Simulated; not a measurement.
Model: C(100) 2x1 dimer surface, 2 rows of 3 dimers, 6 layers, bottom layer H-capped and fixed; cell 10.1 x 7.5 Å; about 4 Å thick over the host's atoms, 24 atoms held. Method: PBE-D3(BJ) (plane waves to 420 eV, PAW). Sampling: 1x2x1 k points. The slab states were run without spin polarisation. No Hubbard U. Results hold for this slab, coverage and mesh. Electronic energies at 0 K: ends relaxed, saddle points by climbing-image NEB or a search from the band's top, no zero-point energy. A partial Hessian shows a single imaginary mode at the top, within the atoms moved. The ends were relaxed from one prepared geometry each.

The reaction: the adsorbed fragment of DMZ loses a further alkyl to the nearest free site. It starts from the product of an earlier step (DMZ dissociates at its Zn-C bond, Zn on C and C on C (intradimer)). Bonds to break: Zn(a0)-C(a5). Bonds to form or keep: C(15)-C(a5).

Relaxed start, atoms near the reaction:

| atom | x (Å) | y (Å) | z (Å) |
|---|---|---|---|
| C(0) | 1.196 | 0.630 | 6.275 |
| C(1) | 2.586 | 0.629 | 6.273 |
| C(2) | 0.713 | 1.887 | 5.580 |
| C(3) | 3.066 | 1.886 | 5.573 |
| C(4) | 1.889 | 1.887 | 4.562 |
| C(5) | 4.403 | 1.886 | 4.705 |
| C(6) | 1.886 | 0.629 | 3.762 |
| C(7) | 4.401 | 0.629 | 3.723 |
| C(14) | 1.202 | 3.144 | 6.267 |
| C(15) | 2.595 | 3.144 | 6.278 |
| C(16) | 0.713 | 4.401 | 5.580 |
| C(17) | 3.066 | 4.402 | 5.573 |
| C(18) | 1.889 | 4.401 | 4.562 |
| C(19) | 4.403 | 4.402 | 4.705 |
| C(20) | 1.888 | 3.144 | 3.761 |
| C(21) | 4.400 | 3.144 | 3.720 |
| C(22) | 0.703 | 3.144 | 2.829 |
| C(23) | 3.070 | 3.144 | 2.827 |
| C(28) | 1.196 | 5.658 | 6.275 |
| C(29) | 2.586 | 5.658 | 6.273 |
| C(31) | 3.064 | 6.917 | 5.578 |
| C(34) | 1.886 | 5.659 | 3.762 |
| C(35) | 4.401 | 5.659 | 3.723 |
| C(42) | 6.211 | 0.636 | 6.259 |
| C(43) | 7.604 | 0.636 | 6.261 |
| C(44) | 5.739 | 1.907 | 5.570 |
| C(45) | 8.084 | 1.906 | 5.579 |
| C(46) | 6.916 | 1.914 | 4.589 |
| C(47) | -0.633 | 1.888 | 4.714 |
| C(56) | 6.060 | 3.144 | 6.425 |
| C(57) | 7.734 | 3.144 | 6.438 |
| C(58) | 5.739 | 4.381 | 5.570 |
| C(59) | 8.085 | 4.382 | 5.579 |
| C(60) | 6.916 | 4.374 | 4.589 |
| C(61) | -0.633 | 4.400 | 4.714 |
| C(63) | -0.629 | 3.144 | 3.726 |
| C(70) | 6.211 | 5.652 | 6.259 |
| C(71) | 7.604 | 5.652 | 6.261 |
| Zn(a0) | 5.123 | 3.140 | 8.150 |
| C(a1) | 8.356 | 3.144 | 7.822 |
| H(a2) | 8.051 | 2.251 | 8.382 |
| H(a3) | 9.455 | 3.142 | 7.771 |
| H(a4) | 8.053 | 4.039 | 8.381 |
| C(a5) | 4.167 | 3.130 | 9.818 |
| H(a6) | 4.856 | 3.134 | 10.674 |
| H(a7) | 3.519 | 4.014 | 9.886 |
| H(a8) | 3.534 | 2.235 | 9.883 |

Question: Is there a barrier, and what are it and the reaction energy?

Answer: Barrier 1.58 eV forward and 1.22 eV back, reaction energy +0.37 eV.

Question: How long are the bonds that change, at the top of the path?

Answer: 
| pair | start (Å) | top (Å) | end (Å) |
|---|---|---|---|
| C(15)-C(a5) | 3.87 | 1.99 | 1.53 |
| Zn(a0)-C(a5) | 1.92 | 2.00 | 2.99 |

Here DMZ is dimethylzinc.
